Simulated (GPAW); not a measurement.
GPAW 25.7.0, DFT, PBE, real-space grid, PAW datasets of gpaw-data 1.0.1: KIO3 (from the phase in space group 160, mp-552729) (O3KI), 5 atoms. Basis and mesh were picked for this test and aren't claimed converged.

```
Property                                                                     Value
-------------------------------------------  -------------------------------------
cell                                         4.44, 4.44, 4.44 Å; 88.7, 88.7, 88.7°
task                                                                           scf
mode.name                                                                       fd
h                                                                            0.2 Å
xc                                                                             PBE
k mesh                                                                       4×4×4
kpts.gamma                                                                    true
occupations.name                                                       fermi-dirac
occupations.width                                                          0.02 eV
convergence.density (electrons an electron)                                  1e-05
maxiter                                                                        150
parallel.kpt                                                                     2
parallel.band                                                                    1
parallel.domain                                                                  1
parallel.sl_auto                                                             false
parallel.augment_grids                                                        true
mixer.backend                                                      pulay (default)
mixer.method                                                    separate (default)
mixer.beta                                                          0.05 (default)
mixer.nmaxold                                                          5 (default)
mixer.weight                                                          50 (default)
convergence.eigenstates (eV² an electron)                          4e-08 (default)
convergence.energy (eV an electron)                               0.0005 (default)
k-points after symmetry (base settings)                                         24
bands (base settings)                                                           21
electrons (base settings)                                                       34
coarse grid (base settings)                                               24*24*24
symmetry operations (base settings)                                              2
```

One run each.

All on 2 ranks. Base settings, kept where nothing else is said: eigensolver.name = dav (default), eigensolver.niter = 2 (default) (basis, eigensolver.blocksize not set). The settings tried:
- the base settings
- basis = sz(dzp)
- eigensolver.name = cg, eigensolver.niter = 4
- eigensolver.niter = 1
- eigensolver.name = cg
- eigensolver.name = rmm-diis, eigensolver.niter = 5
- eigensolver.name = rmm-diis, eigensolver.niter = 3 (default), eigensolver.blocksize = 1
- eigensolver.niter = 3
- basis = dzp
- eigensolver.name = rmm-diis, eigensolver.niter = 3 (default), eigensolver.blocksize = 32

Predict which of these converge in the fewest SCF iterations.

Fewest SCF iterations: eigensolver.name = cg, eigensolver.niter = 4 (22). Most among those that reach the base run's result: eigensolver.niter = 1 (43); basis = sz(dzp) (38). All converged.

```csv
setting,SCF iterations,end
"eigensolver.name = cg, eigensolver.niter = 4",22,converged
eigensolver.name = cg,27,converged
"eigensolver.name = rmm-diis, eigensolver.niter = 5",29,converged
"eigensolver.name = rmm-diis, eigensolver.niter = 3 (default), eigensolver.blocksize = 1",29,converged
"eigensolver.name = rmm-diis, eigensolver.niter = 3 (default), eigensolver.blocksize = 32",29,converged
basis = dzp,31,converged
eigensolver.niter = 3,33,converged
the base settings,34,converged
basis = sz(dzp),38,converged
eigensolver.niter = 1,43,converged
```

An iteration's cost differs between solvers, so these counts don't give the time.
